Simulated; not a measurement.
Step 3 of the relaxation of O vacancy in alpha quartz, charge +2: positions (Å) and forces (eV/Å). All values below come from PBE, PAW (plane waves to 420 eV). Γ-point k-points, no spin polarisation. The relaxation began from the geometry relaxed at the charge before, with small random moves. Other starts of this defect can end lower.

```
242
Lattice="15.0634 0.0000 0.0000 -7.5317 13.0453 0.0000 0.0000 0.0000 16.5285" Properties=species:S:1:pos:R:3:forces:R:3 pbc="T T T"
Si    -1.1884     1.9802     1.6886   -0.2302   -1.6619   -1.8521
Si     2.4321    -0.0672     3.6452    0.1231   -0.3573    0.1633
Si     1.4009     2.3442    -0.0334    0.1589   -0.1597   -0.9219
O      0.3037     1.8670     1.1630   -0.4456    0.5606    0.6926
O      1.4378     0.9518     4.4465   -0.0892    0.1510   -0.2755
O      0.8115     3.4851     4.7118   -0.8825    0.5359   -1.2390
O      3.3074     0.7103     2.5188   -0.1050    0.0907   -0.0289
O      2.8022     2.6067     0.6958   -0.0622    0.0651    0.1803
Si    -1.2384     2.0756     7.3429   -0.1002   -0.0475    0.4040
Si     2.3890    -0.0047     9.1860    0.1613   -0.1200    0.1065
Si     1.3148     2.1203     5.5383    0.3420   -0.2675    0.4519
O     -1.0753     3.2386     8.4655   -0.0302   -0.0247   -0.1645
O      0.2002     1.7685     6.6365   -0.1453    0.0854   -0.1100
O      1.4447     1.1054     9.9000   -0.0488    0.0489   -0.0048
O      0.8163     3.6497    10.3193   -0.0178   -0.0397    0.0097
O      3.3098     0.6904     8.0313    0.0146    0.0436   -0.0724
O      2.7157     2.5316     6.2136   -0.0534    0.0623   -0.1414
Si    -1.1990     2.0776    12.8564    0.0589   -0.0129   -0.1327
Si     2.3899    -0.0147    14.7039    0.0555    0.0603   -0.1033
Si     1.3124     2.2724    11.0255    0.0436   -0.0389    0.0640
O     -1.0624     3.2456    13.9910   -0.0142   -0.0484    0.0950
O      0.2398     1.7993    12.1597    0.0213    0.0394   -0.0150
O      1.4456     1.1129    15.4448   -0.1478    0.1812    0.2385
O      0.8528     3.6966    15.8080   -0.0439   -0.1813    0.3319
O      3.3149     0.7120    13.5881   -0.0088   -0.0097    0.0087
O      2.7490     2.5516    11.7329   -0.0628    0.0048   -0.0260
Si    -3.7131     6.3980     1.8139   -0.2442   -0.0191   -0.0858
Si     0.0534     4.5041     3.7537    1.7059    1.0322    1.7599
Si    -1.2163     6.6370    -0.0154   -0.1063    0.0234   -0.3215
O     -3.5894     7.5717     2.9305    0.1313   -0.0171    0.0896
O     -2.2552     6.1085     1.1269   -0.0404   -0.0842    0.2105
O     -1.0878     5.3802     4.3884   -0.2416   -0.5821   -0.5015
O     -1.6629     7.9343     4.7463    0.0825   -0.1862   -0.0230
O      0.8468     5.0834     2.5213   -0.4017   -0.7577   -0.0151
O      0.2280     6.9351     0.6834    0.0731   -0.2068    0.2024
Si    -3.7384     6.4003     7.3603   -0.2137    0.0656    0.2087
Si    -0.1241     4.3422     9.1920    0.0203    0.0685    0.1204
Si    -1.2345     6.5996     5.5332   -0.0503    0.6203    0.6266
O     -3.5791     7.5558     8.4859    0.0485    0.0474    0.0096
O     -2.2986     6.1209     6.6382    0.1645   -0.1398   -0.1821
O     -1.0743     5.4616     9.8850    0.0111   -0.0642   -0.0779
O     -1.6948     8.0036    10.3290    0.0118   -0.0607   -0.0158
O      0.8417     5.0247     8.0677   -0.0179    0.0328   -0.1645
O      0.2372     6.7953     6.1758   -0.0519   -0.1024   -0.2146
Si    -3.7038     6.4205    12.8455   -0.0715    0.0678   -0.1068
Si    -0.1127     4.3713    14.6638    0.0233    0.1223   -0.2561
Si    -1.1974     6.6218    11.0229    0.0225    0.0862    0.0583
O     -3.5872     7.5809    13.9820   -0.0162   -0.0484    0.0245
O     -2.2558     6.1355    12.1631    0.0328   -0.0067    0.0061
O     -1.0646     5.4633    15.3954   -0.0165    0.0641    0.1529
O     -1.7209     8.0122    15.8342    0.0390   -0.0527    0.1036
O      0.8362     5.0566    13.5471   -0.0416   -0.0641    0.0798
O      0.2504     6.9014    11.7111   -0.0621   -0.0282   -0.0164
Si    -6.2140    10.7160     1.8133    0.0720   -0.0741   -0.0573
Si    -2.6313     8.6701     3.6534   -0.1172    0.1707   -0.0742
Si    -3.7090    10.9568    -0.0095   -0.0112    0.0313   -0.0931
O     -6.0659    11.8869     2.9348   -0.0088    0.1542    0.0511
O     -4.7811    10.4396     1.1047    0.0216    0.0322   -0.0008
O     -3.5731     9.7308     4.4315    0.0068   -0.0571   -0.0742
O     -4.1138    12.2934     4.7372   -0.0918    0.1441   -0.1262
O     -1.6831     9.3929     2.5503   -0.0373   -0.0844    0.0492
O     -2.2739    11.2280     0.7005    0.0304   -0.0068    0.0839
Si    -6.2144    10.7703     7.3547   -0.0517   -0.1119    0.1797
Si    -2.6371     8.6823     9.1899   -0.0280    0.0670    0.1213
Si    -3.6816    10.9360     5.5208    0.0390   -0.0232    0.1157
O     -6.1030    11.9309     8.4890   -0.0180    0.0342   -0.0457
O     -4.7734    10.5176     6.6493    0.0417    0.0250   -0.0778
O     -3.5934     9.7954     9.8898    0.0353   -0.1040   -0.1173
O     -4.1650    12.3509    10.2905   -0.0700    0.0541   -0.0355
O     -1.6836     9.3628     8.0554   -0.0328   -0.0694   -0.0178
O     -2.2465    11.2174     6.2239   -0.0370   -0.0006   -0.0651
Si    -6.2156    10.7812    12.8489    0.0957   -0.0675   -0.1178
Si    -2.6406     8.7009    14.6746   -0.0079    0.0743   -0.2029
Si    -3.6941    10.9697    11.0116   -0.0523    0.1005    0.0018
O     -6.1053    11.9337    14.0028   -0.0481    0.0374    0.0447
O     -4.7674    10.5318    12.1542   -0.0691    0.0142    0.0588
O     -3.5854     9.8310    15.3559    0.0018   -0.0522    0.0290
O     -4.2068    12.3525    15.8437    0.0142   -0.0182    0.1253
O     -1.6739     9.3659    13.5492    0.0035   -0.0145    0.0524
O     -2.2508    11.2266    11.7106    0.0623   -0.0124    0.0492
Si     3.8468     2.0852     1.8418    0.4201   -0.0372    0.1410
Si     7.4133    -0.0026     3.6779   -0.0113   -0.0229    0.0653
Si     6.3409     2.2699    -0.0099    0.0333    0.0431   -0.1493
O      3.9434     3.2364     2.9886   -0.1329   -0.0757   -0.0881
O      5.2871     1.8130     1.1494   -0.1895   -0.0023    0.0658
O      6.4696     1.1226     4.3747    0.0358   -0.0596   -0.0883
O      5.8568     3.6707     4.8017   -0.0166   -0.0361    0.0034
O      8.3768     0.6855     2.5534    0.0316   -0.0356    0.0481
O      7.7872     2.5230     0.6925    0.0495    0.0177    0.0003
Si     3.8201     2.0672     7.3415    0.0356   -0.0692    0.2257
Si     7.3978    -0.0154     9.2047    0.0115    0.0066    0.0849
Si     6.3314     2.2823     5.5061    0.0545    0.0330    0.0692
O      3.9431     3.2382     8.4553   -0.0359    0.0204   -0.0412
O      5.2400     1.7959     6.6111   -0.0500    0.0076   -0.0331
O      6.4469     1.0909     9.9174    0.0099    0.0617   -0.0035
O      5.8272     3.6413    10.3151    0.0077   -0.0481    0.0003
O      8.3247     0.6796     8.0583    0.0770    0.0961   -0.1040
O      7.7566     2.5524     6.2366    0.0154    0.0064   -0.0664
Si     3.8178     2.0817    12.8647    0.0768   -0.0961   -0.0862
Si     7.3989    -0.0092    14.6886   -0.0224   -0.0706   -0.0954
Si     6.3251     2.2698    11.0337   -0.0699   -0.0082   -0.0205
O      3.9437     3.2478    13.9921   -0.0199    0.0637    0.1256
O      5.2584     1.7959    12.1724   -0.0436    0.0258    0.0125
O      6.4403     1.1004    15.3937   -0.0204    0.0438    0.0707
O      5.8618     3.6551    15.8145   -0.0374   -0.0291    0.0608
O      8.3478     0.6836    13.5614   -0.0185   -0.0314    0.0834
O      7.7597     2.5546    11.7423    0.0228    0.0170   -0.0145
Si     1.3466     6.4975     1.7565    0.2192    0.6950   -0.2592
Si     4.9105     4.3550     3.6720    0.1594    0.0429    0.0979
Si     3.8563     6.6386    -0.0319    0.1975    0.1558   -0.2081
O      1.5002     7.6160     2.9127   -0.1277   -0.1971    0.0395
O      2.7550     6.1422     1.0724   -0.2007   -0.1815    0.1925
O      3.9457     5.4638     4.3717   -0.1113    0.0283    0.0276
O      3.3464     8.0040     4.8083   -0.0792   -0.0311   -0.0293
O      5.8431     5.0340     2.5266   -0.0331   -0.0112   -0.0051
O      5.2684     6.9143     0.7153   -0.1083   -0.0061   -0.0188
Si     1.3173     6.4001     7.3491    0.1321    0.0767    0.3011
Si     4.8938     4.3431     9.1826    0.0904   -0.0312    0.0978
Si     3.8353     6.6241     5.5166    0.1728    0.0342    0.0566
O      1.4091     7.6028     8.4355   -0.0349   -0.0668   -0.0609
O      2.7543     6.1417     6.6371   -0.0906   -0.0562   -0.0977
O      3.9327     5.4440     9.8875   -0.0254   -0.0190   -0.0375
O      3.3312     7.9858    10.2811   -0.0060   -0.0178   -0.0025
O      5.8485     5.0420     8.0658   -0.0128   -0.0234   -0.0698
O      5.2699     6.8928     6.2226   -0.1303   -0.0132   -0.1116
Si     1.3236     6.4411    12.8416    0.0430    0.0689   -0.0925
Si     4.9223     4.3506    14.6772    0.1047   -0.0580   -0.1192
Si     3.8290     6.6199    11.0071    0.0162    0.0235    0.0209
O      1.4473     7.6027    13.9748    0.0138    0.0491    0.1285
O      2.7628     6.1634    12.1505    0.0436   -0.0116   -0.0038
O      3.9842     5.4811    15.3731   -0.0391   -0.0504    0.0349
O      3.3466     8.0206    15.8206   -0.0469   -0.0024    0.0551
O      5.8635     5.0294    13.5398    0.0031   -0.0076    0.0238
O      5.2739     6.8904    11.7027   -0.0223   -0.0210    0.0215
Si    -1.1986    10.7737     1.8357   -0.0177    0.0312   -0.0531
Si     2.4094     8.7295     3.7001    0.0566    0.1771    0.0988
Si     1.3060    10.9789     0.0061   -0.0215    0.0921   -0.1114
O     -1.0768    11.9480     2.9557   -0.0319   -0.0283   -0.0132
O      0.2439    10.4930     1.1405   -0.0118    0.0021    0.0409
O      1.3989     9.7754     4.4188    0.0227   -0.1071   -0.0619
O      0.8178    12.3335     4.8065   -0.0317    0.0968   -0.0850
O      3.3622     9.5052     2.6386    0.0049   -0.0473   -0.0165
O      2.7485    11.2584     0.7137   -0.0545    0.0331   -0.0260
Si    -1.1938    10.7556     7.3772    0.0369    0.0774    0.0803
Si     2.3802     8.6923     9.1683    0.0533    0.0796    0.0567
Si     1.3043    10.9657     5.5329   -0.0145   -0.0078    0.0982
O     -1.0943    11.9163     8.5128   -0.0343   -0.0864   -0.0949
O      0.2598    10.5048     6.6887   -0.0056   -0.0168   -0.0117
O      1.4456     9.8010     9.8967   -0.0126   -0.0145   -0.0264
O      0.8330    12.3444    10.3180    0.0037    0.0172    0.0051
O      3.3244     9.3839     8.0351   -0.0236   -0.0178   -0.0377
O      2.7669    11.2405     6.1907   -0.0048    0.0122   -0.0686
Si    -1.1883    10.7543    12.8514    0.0096    0.0028   -0.0878
Si     2.3951     8.7150    14.6900    0.0339   -0.0394   -0.1336
Si     1.3246    10.9679    11.0269   -0.0178    0.0057    0.0197
O     -1.0801    11.9140    13.9911    0.0360    0.0596    0.0558
O      0.2618    10.4911    12.1651   -0.0211    0.0075    0.0123
O      1.4388     9.8122    15.4106   -0.0106   -0.0176    0.0339
O      0.8155    12.3604    15.8306    0.0592   -0.0707    0.0854
O      3.3498     9.4170    13.5789    0.0071    0.0133    0.0153
O      2.7641    11.2530    11.7301    0.0085    0.0116    0.0218
Si     8.8287     2.0739     1.8537   -0.1816    0.0919   -0.0006
Si    12.4316     0.0589     3.7729   -0.5665   -0.6967    0.1148
Si    11.3003     2.3259     0.0008   -0.5243   -0.2089   -0.3302
O      8.9320     3.2506     2.9751   -0.0715   -0.1190   -0.1121
O     10.2959     1.8376     1.1666    0.2064    0.0641    0.0306
O     11.4053     1.0942     4.4626    0.2779   -0.1580   -0.4627
O     10.8454     3.6703     4.7801    0.2785   -0.3997    0.2669
O     13.4771     0.9195     2.7671    0.1327    0.5037    0.4134
O     12.7886     2.6157     0.7337    0.5590    0.2938    0.5408
Si     8.8079     2.0771     7.3841   -0.2032   -0.0164    0.2412
Si    12.4159    -0.0024     9.1839   -0.0814   -0.1451    0.1807
Si    11.2996     2.3031     5.5502   -0.3484    0.3977    0.1184
O      8.9204     3.2309     8.5254    0.0298   -0.0457   -0.0505
O     10.2682     1.8486     6.7040   -0.0023   -0.0195   -0.0633
O     11.4681     1.1079     9.8962    0.0151    0.0065   -0.0351
O     10.8627     3.6560    10.3227    0.0106   -0.0024   -0.0241
O     13.3424     0.6976     8.0399   -0.0005    0.0575   -0.1218
O     12.7625     2.5644     6.1982    0.4784    0.0716    0.0187
Si     8.8320     2.0679    12.8633   -0.0282   -0.0273   -0.1276
Si    12.4532     0.0093    14.7093   -0.1424   -0.0421   -0.2225
Si    11.3441     2.2719    11.0267   -0.1134   -0.0101    0.0442
O      8.9681     3.2216    14.0073    0.0292   -0.0045    0.0612
O     10.2711     1.7995    12.1585    0.0885    0.0234   -0.0101
O     11.5403     1.1467    15.4562    0.0805   -0.0116    0.0516
O     10.8580     3.6990    15.8244    0.1697   -0.0426    0.2143
O     13.3941     0.7042    13.5878   -0.0002    0.0161    0.0630
O     12.7837     2.5412    11.7363    0.0291    0.0059    0.0297
Si     6.3355     6.4254     1.8430    0.1133    0.0471   -0.0252
Si     9.8848     4.3658     3.6619   -0.1135   -0.0227    0.2309
Si     8.8367     6.6302    -0.0140   -0.1231   -0.0080   -0.0608
O      6.4478     7.5744     2.9913   -0.0047    0.0248    0.0308
O      7.7751     6.1690     1.1318    0.0144   -0.0141    0.0597
O      8.9667     5.4926     4.3688   -0.0458    0.0744    0.0013
O      8.3421     8.0255     4.8288   -0.0054    0.0423   -0.0483
O     10.8647     5.0093     2.5349    0.3431    0.3223   -0.3394
O     10.2936     6.8674     0.6721    0.1300   -0.0652    0.0971
Si     6.3365     6.4203     7.3604    0.0831    0.0167    0.1406
Si     9.9025     4.3377     9.1992   -0.0706    0.0554    0.0419
Si     8.8367     6.6419     5.5230   -0.1494   -0.0521    0.0052
O      6.4602     7.5889     8.4853   -0.0036   -0.0055   -0.0280
O      7.7742     6.1463     6.6503    0.0484    0.0032   -0.0661
O      8.9699     5.4758     9.8791    0.0025   -0.0152    0.0081
O      8.3692     8.0203    10.3178   -0.0163    0.0130   -0.0265
O     10.8382     5.0132     8.0436    0.0727   -0.0434   -0.0948
O     10.2797     6.9015     6.2223    0.0314   -0.0103   -0.0751
Si     6.3426     6.4169    12.8388    0.0548    0.0251   -0.1360
Si     9.8974     4.3680    14.6758   -0.1327    0.1035   -0.2486
Si     8.8548     6.6363    11.0131    0.0082    0.0226    0.0048
O      6.4642     7.5819    13.9714    0.0263    0.0423    0.0699
O      7.7889     6.1556    12.1431   -0.0621   -0.0169    0.0968
O      8.9346     5.4653    15.3811    0.0373   -0.0285    0.0464
O      8.3618     8.0125    15.8107   -0.0044    0.0754    0.0250
O     10.8504     5.0440    13.5488    0.0078   -0.0706    0.0835
O     10.3033     6.8987    11.7046    0.0327   -0.0178    0.0407
Si     3.8503    10.8095     1.8128    0.0601    0.0518    0.0029
Si     7.4046     8.6968     3.6784   -0.0250   -0.1193    0.0946
Si     6.3413    10.9504    -0.0232   -0.0082   -0.2371   -0.0528
O      4.0858    12.0810     2.8250    0.1481    0.1901    0.1200
O      5.2567    10.4502     1.0870    0.0294    0.0788   -0.0090
O      6.4640     9.8377     4.3633   -0.0249    0.0333   -0.0545
O      5.8450    12.3706     4.8484   -0.0241    0.2061   -0.1588
O      8.3528     9.3472     2.5262    0.0075    0.0324   -0.0118
O      7.7675    11.2253     0.7062   -0.0085    0.0770    0.0323
Si     3.8188    10.7665     7.3441   -0.0553   -0.0664    0.1183
Si     7.4135     8.7016     9.1912   -0.0106    0.0344    0.0644
Si     6.3399    10.9660     5.5285    0.0922   -0.1975    0.1928
O      3.9337    11.9268     8.4769    0.0519    0.0998    0.0182
O      5.2651    10.4940     6.6513    0.0968    0.0327   -0.1401
O      6.4600     9.8109     9.9034   -0.0169    0.0250   -0.0025
O      5.8466    12.3618    10.3073   -0.0410    0.0636   -0.0965
O      8.3588     9.3880     8.0546    0.0167    0.0656   -0.0940
O      7.7799    11.2463     6.2190   -0.0474    0.0365   -0.0793
Si     3.8318    10.7970    12.8694   -0.0528   -0.0268   -0.1038
Si     7.4266     8.6947    14.6628    0.0034   -0.0478   -0.1480
Si     6.3374    10.9873    11.0238    0.0267   -0.0757   -0.0450
O      3.9445    11.9691    14.0070    0.0263    0.0218    0.0772
O      5.2763    10.5380    12.1753    0.0083   -0.0048    0.0185
O      6.4720     9.8197    15.3521   -0.0152    0.0642    0.0506
O      5.8620    12.3653    15.8487    0.0158    0.1215    0.1801
O      8.3778     9.3844    13.5355   -0.0644   -0.0316    0.0881
O      7.7798    11.2643    11.7209    0.0311    0.0254    0.0414
```

The cell's energy here lies 2.02 eV above the relaxed end, reached after 17 steps.
